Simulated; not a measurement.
A bare MgO wire along [100], square section, 18 atoms a period, stretched and compressed along its axis from its relaxed period of 3.990 Å, atoms relaxed at each length.

Method: PBE (plane waves to 420 eV, PAW). Mesh 1×1×8. No spin polarisation. It repeats along c; a and b span vacuum. An idealised model, cut from the bulk lattice. Symmetry and one short period hold its shape; lower forms weren't sought. Buckling under compression is shut out by symmetry and the short period. Energies are free energies at a Fermi–Dirac width of 0.02 eV, from the unstrained cell.

```
strain (%)  energy (meV a period)  axial force (nN)  PBE gap (eV)
----------  ---------------------  ----------------  ------------
-3.0                         +232             -6.60          3.45
-1.5                          +55             -3.01          3.42
0.0                             0              0.00          3.40
+1.5                          +49             +2.51          3.38
+3.0                         +183             +4.60          3.35
+6.0                         +652             +7.76          3.25
```

The slope of the force at zero strain is 180 nN.
